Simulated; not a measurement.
**Carrier properties of CdTe under load (space group Imm2)**

Given:

```
CdTe
1.0
    0.06387     3.30924     3.15541
    3.30924     0.06387     3.15541
    3.37311     3.37311     0.00000
Cd Te
1 1
Direct
  0.00390   0.00390   0.99610
  0.24610   0.24610   0.25390
```

The numbers are results of PBE with spin-orbit coupling, rigid bands (plane waves, PAW), not measurements. Condition of this run: uniaxial stress along [110] of -1.5 GPa (compression positive) (the target of the relaxation). Geometry: cell and atoms relaxed with PBEsol, then loaded as said.

```
Property                                                                                                                                                              Value
---------------------------------------------------------------------------------------------------------------------------------------  ----------------------------------
band gap                                                                                                                                                            0.39 eV
electron conductivity mass (300 K, dilute)                                                                                               0.067 (x), 0.067 (y), 0.059 (z) mₑ
hole conductivity mass (300 K, dilute)                                                                                                      0.38 (x), 0.38 (y), 0.30 (z) mₑ
effective density of states N_c (300 K)                                                                                                                         3.5e17 cm⁻³
effective density of states N_v (300 K)                                                                                                                         4.9e18 cm⁻³
density-of-states mass, electrons                                                                                                                                  0.058 mₑ
density-of-states mass, holes                                                                                                                                       0.34 mₑ
Seebeck coefficient, n-type 1e19 cm⁻³, 300 K                                                                                                                       -48 μV/K
Seebeck coefficient, p-type 1e19 cm⁻³, 300 K                                                                                                                       201 μV/K
best p-type power factor at 300 K for τ = 10 fs (best axis; densities from 1e16 to 1e21 cm⁻³ tried, whether or not they can be reached)         4.8 μW/(cm·K²) at 1e20 cm⁻³
```

Rigid bands; masses and Seebeck coefficients take one relaxation time τ for all states and one kind of carrier; polarons and phonon drag are left out. Geometry: cell and atoms relaxed with PBEsol.
